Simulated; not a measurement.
Consider SrTe in the rock salt structure (space group Fm-3m, No. 225; a = 6.607 Å). Axes: x, y, z lie along the cube axes.

Calculations: PBEsol (PAW; 420 eV plane waves; without spin-orbit coupling).

Before the change:

- Electron mass: 1.3 mₑ along k, 0.24 mₑ across (at X)
- Smallest direct gap: 2.33 eV
- Volume per atom: 36.05 Å³
- Valence-band top at Γ: 0.00, 0.00, 0.00 eV

Now apply this change: biaxial strain −1.00 %, plane normal [001], relaxed out of plane (Cartesian); in-plane vectors clamped, the third vector and the atoms free.

Estimate the effect on the electron mass, smallest direct gap, volume per atom and valence-band top at Γ.

The electron mass remains 1.3 mₑ along k, 0.24 mₑ across (at X); the smallest direct gap decreases by 0.06 eV to 2.27 eV; the volume per atom decreases by 0.631 Å³ to 35.41 Å³; the valence-band top at Γ (three highest levels, from the VBM) becomes 0.00, 0.00, -0.02 eV (base: 0.00, 0.00, 0.00 eV).

Spin-orbit coupling, missing from the scalar runs, can matter with Te. Effective masses come from finite differences of ±0.01 Å⁻¹. Along k means along the line from Γ to the band edge. No phonon test of stability was made.
